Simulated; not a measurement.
A geometry from early in the relaxation of the (100) surface of orthorhombic GeS in its 1x1 cell (cut with top plane Ge, bottom plane Ge), outermost plane spacing 0.28 Å in the ideal cut.

```
CELL_PARAMETERS angstrom
      3.68134     0.00000     0.00000
      0.00000     4.35533     0.00000
      0.00000     0.00000    29.50000
ATOMIC_POSITIONS crystal
  Ge 0.25000 0.13500 0.27396
  S  0.75000 0.50497 0.28341
  S  0.25000 0.00497 0.35519
  Ge 0.75000 0.63500 0.36464
  Ge 0.25000 0.36500 0.45466
  S  0.75000 0.99503 0.46411
  S  0.25000 0.49503 0.53589
  Ge 0.75000 0.86500 0.54534
  Ge 0.25000 0.13500 0.63536
  S  0.75000 0.50497 0.64481
  S  0.25000 0.00497 0.71659
  Ge 0.75000 0.63500 0.72604
```

Slab: 12 atoms, Ge6S6, 13.3 Å thick at the start; k 7x6x1, smearing 0.025 eV, dipole-corrected; one frame; symmetry of the start imposed; no spin, no spin-orbit, no U.

### Question
Which of the free atoms feel forces over three tenths of the largest with PBE with D3(BJ) dispersion, and what are they?

### Answer


```
atom  Fx (eV/Å)     Fy     Fz
----  ---------  -----  -----
Ge1        0.00  -0.04   0.24
Ge12       0.00  -0.04  -0.24
S10        0.00   0.06   0.16
S3         0.00   0.06  -0.16
```
